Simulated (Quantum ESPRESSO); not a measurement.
Checking a run of Quantum ESPRESSO on BiSbPt2 (P-6m2, 4 atoms in the cell). The aim is a self-consistent single point with DFT, PBEsol, plane waves, PSlibrary ultrasoft (PBE) pseudopotentials.

The input file:

```fortran
&control
   calculation = 'scf',
   prefix = 'scf',
   outdir = './tmp/',
   pseudo_dir = './',
   tprnfor = .true.,
   tstress = .true.,
/
&system
   ibrav = 0,
   nat = 4,
   ntyp = 3,
   ecutwfc = 25,
   ecutrho = 250,
   occupations = 'smearing',
   smearing = 'gauss',
   degauss = 0.019992,
   input_dft = 'pbesol',
/
&electrons
   conv_thr = 1.0d-10,
/
ATOMIC_SPECIES
Sb   121.7600  Sb.pbe-n-rrkjus_psl.1.0.0.UPF
Bi   208.9804  Bi.pbe-dn-rrkjus_psl.1.0.0.UPF
Pt   195.0840  Pt.pbe-n-rrkjus_psl.1.0.0.UPF
CELL_PARAMETERS bohr
   8.080317355     0.000000000     0.000000000
  -4.040158677     6.997760100     0.000000000
   0.000000000     0.000000000    10.493082252
ATOMIC_POSITIONS crystal
Sb    0.333333333    0.666666667    0.500000000
Bi    0.000000000    0.000000000    0.000000000
Pt    0.666666667    0.333333333    0.745020000
Pt    0.666666667    0.333333333    0.254980000
K_POINTS automatic
8 8 5  0 0 0
```

Log, with long lists cut:

```
     file Sb.pbe-n-rrkjus_psl.1.0.0.UPF: wavefunction(s)  5S renormalized
     file Bi.pbe-dn-rrkjus_psl.1.0.0.UPF: wavefunction(s)  5D renormalized
     file Pt.pbe-n-rrkjus_psl.1.0.0.UPF: wavefunction(s)  6S renormalized

     Message from routine setup:
   [... lines left out ...]
     Bi               15.00   208.98040     Bi( 1.00)
     Pt               10.00   195.08400     Pt( 1.00)

     12 Sym. Ops. (no inversion) found

   Cartesian axes

     site n.     atom                  positions (alat units)
         1        Sb     tau(   1) = (  -0.0000000   0.5773503   0.6492989  )
         2        Bi     tau(   2) = (   0.0000000   0.0000000   0.0000000  )
         3        Pt     tau(   3) = (   0.5000000   0.2886751   0.9674813  )
         4        Pt     tau(   4) = (   0.5000000   0.2886751   0.3311165  )

     number of k points=    30  Gaussian smearing, width (Ry)=  0.0200
                       cart. coord. in units 2pi/alat
        k(    1) = (   0.0000000   0.0000000   0.0000000), wk =   0.0062500
        k(    2) = (   0.0000000   0.0000000   0.1540123), wk =   0.0125000
        k(    3) = (   0.0000000   0.0000000   0.3080246), wk =   0.0125000
   [... 27 lines left out ...]

     Dense  grid:    39635 G-vectors     FFT dimensions: (  45,  45,  54)

     Smooth grid:     9939 G-vectors     FFT dimensions: (  25,  25,  36)

     Initial potential from superposition of free atoms

     starting charge      39.9983, renormalised to      40.0000
     Self-consistent Calculation

     iteration #  1     ecut=    25.00 Ry     beta= 0.70

     Threshold (ethr) on eigenvalues was too large:
     Diagonalizing with lowered threshold

     total energy              =    -303.07636651 Ry
     estimated scf accuracy    <       0.27229649 Ry

     iteration #  2     ecut=    25.00 Ry     beta= 0.70

     total energy              =    -303.10978703 Ry
     estimated scf accuracy    <       0.09122895 Ry

     iteration #  3     ecut=    25.00 Ry     beta= 0.70

     total energy              =    -303.13413937 Ry
     estimated scf accuracy    <       0.04274157 Ry

   [... 7 blocks of this kind left out ...]

     iteration # 11     ecut=    25.00 Ry     beta= 0.70

     total energy              =    -303.14304420 Ry
     estimated scf accuracy    <          9.0E-10 Ry

     iteration # 12     ecut=    25.00 Ry     beta= 0.70
     End of self-consistent calculation

     the Fermi energy is    12.5757 ev

!    total energy              =    -303.14304420 Ry
     estimated scf accuracy    <          2.8E-11 Ry
     smearing contrib. (-TS)   =      -0.00550934 Ry
     internal energy E=F+TS    =    -303.13753485 Ry

     convergence has been achieved in  12 iterations

     Forces acting on atoms (cartesian axes, Ry/au):

     atom    1 type  1   force =     0.00000000    0.00000000    0.00000000
     atom    2 type  2   force =    -0.00000000   -0.00000000    0.00000000
     atom    3 type  3   force =     0.00000000    0.00000000    0.00233582
     atom    4 type  3   force =    -0.00000000   -0.00000000   -0.00233582

     Total force =     0.003303     Total SCF correction =     0.000010

          total   stress  (Ry/bohr**3)                   (kbar)     P=    -2261.72
  -0.01536009   0.00000000   0.00000000        -2259.55        0.00        0.00
   0.00000000  -0.01536009   0.00000000            0.00    -2259.55        0.00
   0.00000000   0.00000000  -0.01540431            0.00        0.00    -2266.05

   JOB DONE.
```

Problem. Is anything amiss in this input, and did it matter?

Solution. The run is not sound. The fault is an energy in the wrong unit. A bare number is read in the key's own unit, and eV, Ry (13.6 eV) and Ha (27.2 eV) lie far apart, so the setting ends up far from the one that was meant. To fix it, convert the value to the unit that the key expects. The run converged in 12 iterations without an error; against the sound input the free energy rises by 6.84 eV/atom, the pressure goes from -1.55 to -226.2 GPa and the forces on the two Pt atoms reverse direction, though their size hardly changes (0.062 to 0.060 eV/Å).

The sound input it was made from differs as follows (other fixes are possible):
```diff
-   ecutwfc = 25,
-   ecutrho = 250,
+   ecutwfc = 50,
+   ecutrho = 500,
```

With that input, the run converged in 11 iterations: free energy E − TS -4151.8240 eV; Fermi level (on the code's own zero) 12.58 eV; pressure -1.55 GPa; largest force (vector length) 0.062 eV/Å (DFT, PBEsol, plane waves, PSlibrary ultrasoft (PBE) pseudopotentials).

On the sound input: the starting cell comes from a database of computed structures (which also holds hypothetical and non-ambient phases and stackings), without a prior relaxation at this level. Spin polarisation is off.
